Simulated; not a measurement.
# (MgSe)n/(KF)m (110) superlattices, rock salt type

Atoms and period relaxed at a fixed in-plane lattice; gaps on the mesh and listed points. Materials are held in the type named, stable or not.

Method: PBE (plane waves to 420 eV, PAW). Spin–orbit coupling is left out; PBE gaps are too small against experiment.

| n/m | in-plane lattice | period (Å) | PBE gap (eV) |
|---|---|---|---|
| (1) 7/7 | BaO | 26.98 | 1.66 |
| (2) 3/11 | KF | 27.18 | ? |
| (3) 7/1 | KF | 16.31 | 1.14 |
| (4) 7/7 | KF | 27.44 | 1.53 |
| (5) 7/7 | MgSe | 27.16 | 1.63 |

Task: Complete the blanks.

Result: 
- (2) 3/11, PBE gap (eV): 1.22
